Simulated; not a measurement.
DFT, PBE, plane waves, the program's default PAW files: fcc Cu, atoms displaced (Cu40), 40 atoms. Basis and mesh were picked for this test and aren't claimed converged.

cell: 3.62, 3.62, 36.15 Å; 90, 90, 90°
distance to the nearest atom: 2.46 to 2.53 Å
task: single point
k mesh: 8×8×1
hamiltonian.xc: pbe
kind of files: paw
scf.occupations.method: fermi_dirac
scf.occupations.width: 0.1 eV
output.forces: true
memory maximum (--max-ram): 200GiB
accuracy: medium (default)
basis.precision: auto (default)
basis.xc_grid: 2 (default)
scf.eigensolver.kind: auto (default)
scf.convergence.dr2_threshold: 4.72416e-07 (default)
scf.lower_state_search: light (default)
k-points after symmetry: 34
bands at the start: 420
electrons: 760
plane waves at Γ: 9193
cutoff (eV): 420
FFT grid: 25×25×243
symmetry operations: 1

It runs on a single node (AMD EPYC (Zen 5), 96 cores on 1 socket, no SMT, 12 L3 cache groups).

Wall times, medians of two to five repeats, each run alone on the node (launch to exit). Processes are pinned to neighbouring cores unless said otherwise. The build: release build for x86-64 with AVX-512, one process with threads; another build can shift the numbers. Scratch files lie in a memory file system.

First run (88 threads, scf.mixing.preconditioner = auto (default), scf.mixing.algorithm = auto (default)):

```
── phase timings ───────────────────────
phase                  total
diag                  9.822s
forces                0.311s
density               0.309s
complement_search     0.243s
potential             0.056s
mixing                0.055s
fermi                 0.008s
energy                0.006s
energy_assemble       0.005s
xc_out                0.002s
paw_out               0.001s
hubbard               0.000s
charged_cell          0.000s
efg                   0.000s
work_function         0.000s
Σ                    10.818s
```

Second run:

```
── phase timings ───────────────────────
phase                  total
diag                 13.333s
density               0.630s
forces                0.311s
complement_search     0.251s
potential             0.094s
mixing                0.059s
fermi                 0.015s
energy                0.010s
energy_assemble       0.005s
xc_out                0.002s
paw_out               0.001s
hubbard               0.000s
efg                   0.000s
work_function         0.000s
charged_cell          0.000s
Σ                    14.710s
```

Question: Which of these changes turns the first timing block into the second?
A) scf.mixing.algorithm = broyden, scf.mixing.preconditioner = none
B) scf.mixing.preconditioner = ldos
C) scf.mixing.preconditioner = none
D) scf.mixing.preconditioner = local_kerker

Answer: D, scf.mixing.preconditioner = local_kerker. The largest move is in band solves (diag): 9.8 s to 13 s. The band solves carry the change: the iterations make 233711 against 287262 applications of H to a band, at 0.042 against 0.046 ms of diag time each. As resolved by the program: preconditioner Kerker against local-Kerker. The other changes gave 23 s (scf.mixing.preconditioner = none), 11 s (scf.mixing.preconditioner = ldos), 30 s (scf.mixing.algorithm = broyden, scf.mixing.preconditioner = none), against 15 s here and 12 s at first.

Keys are those of the program.
